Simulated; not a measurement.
Effect of uniaxial stress, 5 GPa compression along z on TiTe2

Take TiTe₂ in the CdI2 type structure (space group P-3m1, No. 164; a = 3.6188 Å, c = 6.2253 Å; layered, stacked along the Cartesian z axis; relaxed with 0.1 eV smearing) as the base. Axes: x lies along a and z along c of the hexagonal cell.

Modification: uniaxial stress, 5 GPa compression along z, with the cell and atoms free to relax against it.

Level of theory: Kohn–Sham DFT with the PBEsol-D3(BJ) functional, run with PAW and 420 eV plane waves, no SOC. Settings: 18×18×10 k-points, 0.1 eV Fermi–Dirac smearing.

The space group remains P-3m1 (No. 164) and the shortest interatomic distance falls by 0.0137 Å (2.712 Å → 2.699 Å). The energy goes up by 18 meV/atom and the band gap is still zero. The strain response (xx, yy, zz) is (+1.52, +1.52, −5.08) %.

Final structure:

```
CELL_PARAMETERS angstrom
      3.67370     0.00000     0.00000
     -1.83685     3.18151     0.00000
      0.00000     0.00000     5.90940
ATOMIC_POSITIONS crystal
  Ti 0.00000 0.00000 0.00000
  Te 0.33333 0.66667 0.28237
  Te 0.66667 0.33333 0.71763
```

Cost of the whole job for the changed cell (relaxation, final SCF and bands): around 2.9 core-minutes (rough).

Beyond what the load breaks, stability against distortions was not tested. The final runs are not spin-polarised.
